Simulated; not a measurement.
Consider AlAs in the zinc blende structure (space group F-43m, No. 216; a = 5.728 Å).

(Cell as relaxed with PBE.)

Levels (PAW, earlier PAW set): PBE (420 eV, without spin-orbit coupling); r2SCAN (500 eV, scalar-relativistic without spin-orbit coupling).

Each level relaxes its own structure.

| base | PBE | r2SCAN |
|---|---|---|
| volume per atom | 23.49 Å³ | 22.86 Å³ |
| lattice parameter a | 572.8 pm | 567.7 pm |
| band gap | 1.50 eV | 1.81 eV |

The change: the cell is scaled by 1.0311 in all directions; the atoms relax in the strained cell.

| quantity | PBE | r2SCAN |
|---|---|---|
| energy relative to the base (free energy F) | +39 meV/atom | ? |
| shift of the gap caused by the change | -0.41 eV | ? |
| valley order (the lowest conduction-band minima on the path, energy above the VBM, named in the base's zone) | Γ 1.09 eV; X along ⟨100⟩ 1.64 eV; L along ⟨111⟩ 1.69 eV | ? |
| electron mass | 0.071 mₑ (at Γ) | ? |

Question: Predict the r2SCAN column.

Answer: 
- energy relative to the base (free energy F), r2SCAN: +43 meV/atom
- shift of the gap caused by the change, r2SCAN: +0.06 eV
- valley order (the lowest conduction-band minima on the path, energy above the VBM, named in the base's zone), r2SCAN: Γ 1.87 eV; X along ⟨100⟩ 1.94 eV; L along ⟨111⟩ 2.25 eV
- electron mass, r2SCAN: 0.10 mₑ (at Γ)

PBE's energy relative to the base lies 4.1 meV/atom below r2SCAN's; PBE's shift of the gap caused by the change lies 0.47 eV below r2SCAN's; both order the valleys alike. Neither level is exact; r2SCAN is the comparison here, not a measurement.

Masses are band curvatures over ±0.01 Å⁻¹ around the edge. No phonon test of stability was made.
